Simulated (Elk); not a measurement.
A self-consistent single point of RbBr (Fm-3m, 2 atoms in the cell) with Elk.

Computed with PBEsol, all-electron FP-LAPW, Elk's shipped species files, APW+lo basis with extra local orbitals (Elk 10.2.4).

```
RbBr
1.0
    0.00000     3.45249     3.45249
    3.45249     0.00000     3.45249
    3.45249     3.45249     0.00000
Rb Br
1 1
Direct
  0.00000   0.00000   0.00000
  0.50000   0.50000   0.50000
```

Reference input (self-consistent single point, DFT, PBE, all-electron FP-LAPW, Elk's shipped species files, APW+lo basis with extra local orbitals): xctype = 20; rgkmax = 8; stype = 0; swidth = 0.0001 Ha; ngridk = 7 7 7; tforce = true; gmaxvr = 18 1/bohr; lmaxapw = 10; lmaxo = 8; nxlo = 2; lorbcnd = true; lradstp = 2. This run's input differs from it in these lines:

```diff
@@ -4,3 +4,3 @@
 xctype
-  20
+  22
```

Output, abridged:

```
│ Self-consistent loop started │
│ Loop number : 1 │
 total energy                :     -5593.22229493
│ Loop number : 2 │
 total energy                :     -5593.12466941
RMS change in Kohn-Sham potential (target) :   0.1050572547     (  0.1000000000E-05)
Absolute change in total energy (target)   :   0.9762552346E-01 (  0.1000000000E-03)
│ Loop number : 3 │
 total energy                :     -5592.44684664
RMS change in Kohn-Sham potential (target) :   0.9637069128E-01 (  0.1000000000E-05)
Absolute change in total energy (target)   :   0.7022291473     (  0.1000000000E-03)
│ Loop number : 4 │
   [... lines left out ...]
Absolute change in total energy (target)   :   0.1371215956E-02 (  0.1000000000E-03)
│ Loop number : 13 │
 total energy                :     -5584.71258739
RMS change in Kohn-Sham potential (target) :   0.2688172773E-06 (  0.1000000000E-05)
Absolute change in total energy (target)   :   0.3268160071E-03 (  0.1000000000E-03)
│ Loop number : 14 │
 total energy                :     -5584.71258557
RMS change in Kohn-Sham potential (target) :   0.6990795215E-07 (  0.1000000000E-05)
Absolute change in total energy (target)   :   0.8352164059E-04 (  0.1000000000E-03)
Convergence targets achieved

│ Loop number : 15 │

Energies :
 Fermi                       :    -0.389873741093E-02
 total energy                :     -5584.71258223

Density of states at Fermi energy :   0.8306603986E-05
 (states/Hartree/unit cell)

Estimated indirect band gap :   0.1532492097
 from k-point      1 to k-point      1
Estimated direct band gap   :   0.1532492097
 at k-point      1

Charges :
 core                        :    46.00000000
 valence                     :    26.00000000
 interstitial                :    3.096653848
 muffin-tins (core leakage)
  species :    1 (Rb)
   atom    1                 :    35.39453658     (  0.9315074737E-04)
  species :    2 (Br)
   atom    1                 :    33.50880958     (  0.2360756821E-04)
 total in muffin-tins        :    68.90334615
   [... lines left out ...]
   total force               :     0.00000000    0.00000000    0.00000000
   total magnitude           :     0.00000000
 species :    2 (Br)
  atom :    1
   Hellmann-Feynman          :    -0.00000000   -0.00000000    0.00000000
   IBS                       :     0.00000000    0.00000000   -0.00000000
   total force               :    -0.00000000   -0.00000000   -0.00000000
   total magnitude           :     0.00000000
```

The run converged in 15 iterations. The count includes the last loop, which Elk runs after its targets are met. Against the reference run the gap on the mesh goes from 4.316 to 4.170 eV.

The starting cell comes from a database of computed structures (which also holds hypothetical and non-ambient phases and stackings), without a prior relaxation at this level. Its lattice was rescaled by a random factor within 2.5 % of one. Values depend on the basis (sphere radii, cutoffs, local orbitals), which need not be converged.

Cost on one core of a shared machine: roughly 50 s.
